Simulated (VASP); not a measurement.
## MgSe: shear stress against shear

MgSe (rock salt, Fm-3m, 20.838 Å³/atom and stress up to 0.03 GPa in the relaxed cell, cube axes along x, y and z) under an engineering shear γ in the xy plane. PBE in VASP (plane waves, PAW), 480 eV, 10×10×10 Γ-centred mesh, Gaussian smearing 0.05 eV; ions are relaxed, or left where forces stay under 0.02 eV/Å, within the symmetry of each cell. Stress is positive for a compressed cell.

Here s stands for strain and y for shear stress.

| strain (%) | shear stress (GPa) |
|---|---|
| 0.00 | 0.00 |
| 0.50 | -0.21 |
| 1.00 | -0.43 |
| 1.50 | -0.64 |
| 3.00 | ? |

The 4 complete rows are fitted with a straight line, y against s. Means: s 0.75000, y -0.320. About the means, the sum of products is -0.53500 and the sum of squares of s is 1.2500; the slope is their ratio. Least squares gives y = 0.001 - 0.4280·s. Residuals (row less fit): -0.001, 0.003, -0.003, 0.001; standard error 0.003 (degrees of freedom: 2). The slope gives the elastic constant C44 = 42.8 ± 0.3 GPa (± standard error of the fit, which holds the terms cut off).

Q: What does the fit predict for y at s = 3.00, and how far is the calculated value from it?

A: y = 0.001 - 0.4280 × 3.0 = -1.283 GPa. The calculation gives -1.28 GPa, which the fit meets to the printed digits. The row lies outside the fitted rows, so this is an extrapolation. The scatter of the fitted rows lies at the last printed digit.

Rows are the converged runs of the series near zero and its far end, less any whose ions stayed unrelaxed beside relaxed ones; series whose fitted rows scatter by over a few per cent of the range, as at a crossing or softening among them, aren't shown in this form. Most that stay on the fit to the last digits aren't either.
